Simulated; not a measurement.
Input and output of a self-consistent single point for ZnSe (R3m, 2 atoms in the cell) (unnamed code).

Method: LDA (PW92), default PAW files made with PBE (plane waves; the unnamed code).

The change in words: lattice scaled by 0.98; kpoints.mp_grid.grid: 8 8 8 → 7 7 7. Reference geometry:
```
CELL_PARAMETERS angstrom
      0.00000     2.82083     2.82083
      2.82083     0.00000     2.82083
      2.82083     2.82083     0.00000
ATOMIC_POSITIONS crystal
  Zn 0.00512 0.00512 0.00512
  Se 0.25000 0.25000 0.25000
```

Reference input (self-consistent single point, DFT, LDA (PW92), plane waves, default PAW files made with PBE): basis.ecutwfc = 420 eV; kpoints.mp_grid.grid = 8 8 8; hamiltonian.xc = lda; hamiltonian.pseudopotentials = {kind: paw} (the program's default PAW files); scf.occupations.method = fermi_dirac; scf.occupations.width = 0.01 eV. This run's input differs from it in these lines:

Unnamed-code input:
```diff
@@ -2,8 +2,8 @@
   lattice:
-    - [0.000000, 2.820825, 2.820825]
-    - [2.820825, 0.000000, 2.820825]
-    - [2.820825, 2.820825, 0.000000]
+    - [0.000000, 2.764408, 2.764408]
+    - [2.764408, 0.000000, 2.764408]
+    - [2.764408, 2.764408, 0.000000]
   atoms:
-    - { symbol: Zn, position_ang: [0.028868, 0.028868, 0.028868] }
-    - { symbol: Se, position_ang: [1.410413, 1.410413, 1.410413] }
+    - { symbol: Zn, position_ang: [0.028291, 0.028291, 0.028291] }
+    - { symbol: Se, position_ang: [1.382204, 1.382204, 1.382204] }
 basis:
@@ -11,3 +11,3 @@
 kpoints:
-  mp_grid: { grid: [8, 8, 8] }
+  mp_grid: { grid: [7, 7, 7] }
 hamiltonian:
```

Output, abridged:

```
SCF iter   1: F=—  HF=-8630.837842 eV  |F-HF|=—  |Δ(HF+E_count)|=         —  Δρ=5.32e-3  dr2=6.36e-3  ethr=1.77e-3  ⟨swp⟩=5.9  Hψ=4235  notcnv=0
all-band conjugate gradients solve this SCF's bands
preconditioner: auto → none
SCF iter   2: F=—  HF=-8630.835862 eV  |F-HF|=—  |Δ(HF+E_count)|=   1.98e-3  Δρ=2.00e-3  dr2=8.50e-4  ethr=2.27e-5  ⟨swp⟩=2.1  Hψ=1695  notcnv=0
SCF iter   3: F=—  HF=-8630.835748 eV  |F-HF|=—  |Δ(HF+E_count)|=   1.14e-4  Δρ=1.48e-3  dr2=4.02e-4  ethr=3.04e-6  ⟨swp⟩=2.0  Hψ=1326  notcnv=0
SCF iter   4: F=—  HF=-8630.835637 eV  |F-HF|=—  |Δ(HF+E_count)|=   1.11e-4  Δρ=2.40e-4  dr2=1.78e-5  ethr=1.44e-6  ⟨swp⟩=2.0  Hψ=1320  notcnv=0
SCF iter   5: F=—  HF=-8630.835630 eV  |F-HF|=—  |Δ(HF+E_count)|=   6.57e-6  Δρ=2.06e-5  dr2=1.89e-7  ethr=6.34e-8  ⟨swp⟩=2.0  Hψ=1151  notcnv=0
SCF iter   6: F=-8630.835630 eV  HF=-8630.835630 eV  |F-HF|=2.47e-8  |Δ(HF+E_count)|=   5.26e-8  Δρ=4.45e-6  dr2=4.93e-9  ethr=3.57e-10  ⟨swp⟩=5.9  Hψ=3607  notcnv=0
SCF 1 converged in 6 iterations: F = -8630.835630 eV  dr2 = 4.93e-9
Free energy (F): -8630.835630 eV
Internal energy: -8630.835630 eV  (E = F + TS)
E sigma→0 (E₀):  -8630.835630 eV
Fermi energy:    8.205726 eV
--- Forces (eV/Å), atoms counted from 1 ---
  atom   1  Zn    -0.21049182    -0.21049182    -0.21049182
  atom   2  Se     0.21049021     0.21049021     0.21049021
--- Stress (GPa, compression-positive) ---
        1.665892       0.834150       0.834150
        0.834150       1.665892       0.834150
        0.834150       0.834150       1.665892
  P = ⅓ Tr σ = 1.6659 GPa (16.659 kbar)
  The stress holds the Pulay correction. Without it, at fixed plane waves, as pw.x and ABINIT print it: P = 1.6131 GPa
```

The run converged in 6 iterations. Against the reference run the free energy falls by 3.7 meV/atom, the pressure goes from -2.53 to 1.67 GPa, the largest force goes from 0.303 to 0.365 eV/Å and the gap on the mesh goes from 1.055 to 1.306 eV.

The starting cell has typed, rounded lattice constants, without a prior relaxation at this level. Its lattice was rescaled by up to half a per cent. One atom was moved a little off its site on purpose. For this run, on top of that: lattice scaled by 0.98. The unnamed code's pressure includes its estimate of the finite-basis (Pulay) stress.
